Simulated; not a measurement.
Band offsets of ZnSe less BeTe at a (001) junction, both in the zinc blende type on the lattice of BeTe strained by -1 %, from a 6/6 superlattice relaxed at PBE. Its two interfaces are abrupt and unlike, one with Zn–Te bonds and one with Be–Se bonds; each offset is one value for the pair, not that of either interface alone. Every level ran on that geometry; hybrids on coarser meshes.

Values marked by level come from PBE (plane waves to 420 eV, PAW); r2SCAN (plane waves to 500 eV, PAW); HSE06 (plane waves to 420 eV, PAW); HSE06 with spin-orbit coupling (plane waves to 420 eV, PAW). Geometries and values that name no level are of the first. Values not marked SOC have no spin–orbit coupling. Its k-point mesh 6×6×1, Fermi–Dirac width 0.01 eV. HSE06 ran on meshes of its own (5×5×4, 4×4×1, 4×4×3); its edges and gaps are taken over the mesh and over extra points off it, mostly where PBE has its edges.

```csv
level,valence offset (eV),conduction offset (eV),alignment
PBE,-0.52,-1.29,type II
r2SCAN,-0.61,-1.15,type II
"HSE06 edges, PBE line-up",?,?,?
HSE06,?,?,–
HSE06+SOC,?,?,?
```

### Question
Fill in the missing entries.

### Answer

- HSE06 edges, PBE line-up, valence offset (eV): -0.70
- HSE06 edges, PBE line-up, conduction offset (eV): -1.03
- HSE06 edges, PBE line-up, alignment: type II
- HSE06, valence offset (eV): -0.74
- HSE06, conduction offset (eV): -1.07
- HSE06+SOC, valence offset (eV): -0.91
- HSE06+SOC, conduction offset (eV): -1.06
- HSE06+SOC, alignment: type II

Against the last row, PBE's valence offset differs by +0.39 eV and its conduction offset by -0.23 eV (PBE less that row).
